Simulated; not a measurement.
## Convergence study of the k-point mesh at a smearing width of 0.02 eV for Be (P-3m1, 2 atoms in the cell)

```
Be
1.0
    1.13928    -1.97328     0.00000
    1.13928     1.97328     0.00000
    0.00000     0.00000     3.56210
Be
2
Direct
  0.33333   0.66667   0.26404
  0.66667   0.33333   0.75000
```

Method: PBE (plane waves, PAW).

Base settings: basis.ecutwfc = 420 eV; kpoints.mp_grid.grid = 16 16 9; hamiltonian.xc = pbe; hamiltonian.pseudopotentials = {kind: paw} (the program's default PAW files); scf.occupations.method = fermi_dirac; scf.occupations.width = 0.1 eV.

In this ladder: scf.occupations.width = 0.02 eV.

Only quantities that move along the ladder and can be compared are tabulated.

The count of work is k-points × plane waves × bands × iterations; it is no time. 

The starting cell has typed, rounded lattice constants, without a prior relaxation at this level. Its lattice was rescaled by up to half a per cent. One atom was moved a little off its site on purpose. The program's pressure includes its estimate of the finite-basis (Pulay) stress.

Steps (kpoints.mp_grid.grid): 6 6 3; 7 7 4; 8 8 5; 10 10 6; 12 12 7; 15 15 8; 18 18 10; 22 22 12; 32 32 18; 39 39 22.

Question: What is the coarsest kpoints.mp_grid.grid that holds the free energy within 0.5 meV/atom of the last step, with all finer ones?

Answer: 22 22 12, at 0.19 of the last step's count of work; the step before is off by 2.3 meV/atom.

Question: What is the coarsest kpoints.mp_grid.grid that holds the pressure within 0.2 GPa of the last step, with all finer ones?

Answer: 12 12 7, at 0.037 of the last step's count of work; the step before is off by 0.29 GPa.

Question: What is the coarsest kpoints.mp_grid.grid that holds the forces within 0.02 eV/Å of the last step, with all finer ones?

Answer: 7 7 4, at 0.0092 of the last step's count of work; the step before is off by 0.030 eV/Å.

| kpoints.mp_grid.grid | free energy less the last step's (meV/atom) | pressure (GPa) | largest difference of a force vector from the last step's (eV/Å) | count of work / last |
|---|---|---|---|---|
| 6 6 3 | 52.35 | -0.71 | 0.030 | 0.0056 |
| 7 7 4 | 55.88 | -0.48 | 0.011 | 0.0092 |
| 8 8 5 | 8.42 | -1.23 | 0.002 | 0.013 |
| 10 10 6 | 11.87 | -0.95 | 0.011 | 0.024 |
| 12 12 7 | -4.79 | -1.30 | 0.006 | 0.037 |
| 15 15 8 | 0.72 | -1.27 | 0.002 | 0.063 |
| 18 18 10 | 2.30 | -1.25 | 0.001 | 0.11 |
| 22 22 12 | -0.20 | -1.25 | 0.001 | 0.19 |
| 32 32 18 | 0.21 | -1.24 | 0.001 | 0.56 |
| 39 39 22 | 0.00 | -1.24 | 0.000 | 1.0 |

Keys are those of the program.
